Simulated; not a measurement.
InN: pressure series

Base system: InN in the zinc blende structure (space group F-43m, No. 216).

```yaml
crystal:
  lattice:
    - [0.00000, 2.52449, 2.52449]
    - [2.52449, 0.00000, 2.52449]
    - [2.52449, 2.52449, 0.00000]
  atoms:
    - { symbol: N, position: [0.75000, 0.75000, 0.75000] }
    - { symbol: In, position: [0.00000, 0.00000, 0.00000] }
```

Cell and atoms are relaxed at each pressure.

Computed with PBE, no SOC.

```
P (GPa)  V (Å³/atom)
-------  -----------
-2.00         16.367
-1.00         16.224
0.29          16.050
0.69          15.998
1.48          15.899
3.00          15.717
5.00          15.493
7.50          15.237
10.00         15.002
```

Q: Fit a third-order Birch–Murnaghan equation of state.

A: Least squares on P(V) = (3B₀/2)[(V₀/V)^(7/3) − (V₀/V)^(5/3)]·[1 + (3/4)(B₀′ − 4)((V₀/V)^(2/3) − 1)] gives V₀ = 16.09 Å³/atom, B₀ = 121 GPa and B₀′ = 4.7.

A case with no gap was solved on a k-mesh chosen for an insulator, which is coarse for it. Load acts through the strain it causes; cell and atoms are relaxed under it. Whether these cells are dynamically stable was not tested. Tetrahedral semiconductors of this kind turn to denser phases somewhere between about 1 and 50 GPa; those were not computed, so compressed cells here can lie past the real transition. The final runs are not spin-polarised. This is not the structure that InN has at room temperature and ambient pressure.
